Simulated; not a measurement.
A stack in vacuum: 4 layers of CaF2-ML, started at antiparallel, shifted by (1/3,2/3) (facing atoms over hollows or bridges; CaF2-ML a predicted or substrate-bound sheet, here free).

All values below come from PBE+D3(BJ) (plane waves to 420 eV, PAW). Spin–orbit coupling is left out; PBE gaps are too small against experiment. Its k-point mesh 9×9×1, Fermi–Dirac width 0.01 eV. A dipole correction is on. The atoms are relaxed with the in-plane lattice constant held at 3.59 Å.

Question: Predict its spacing and gap.

Answer: 
```
Quantity                                                                                                                                         Result
---------------------------------------------------------------------  --------------------------------------------------------------------------------
gap between facing atomic planes                                                                                                     1.85, 1.84, 1.85 Å
step of the vacuum level across the stack (top less bottom)                                                                                    +1.35 eV
bonding between the layers                                             close contact, an F under each upper Ca; sheets keep nearly their starting shape
PBE gap over the mesh and listed points off it                                                            6.05 eV, indirect (lowest direct gap 6.14 eV)
valence and conduction edges under the vacuum level of the lower face                                                                  7.55 and 1.51 eV
```
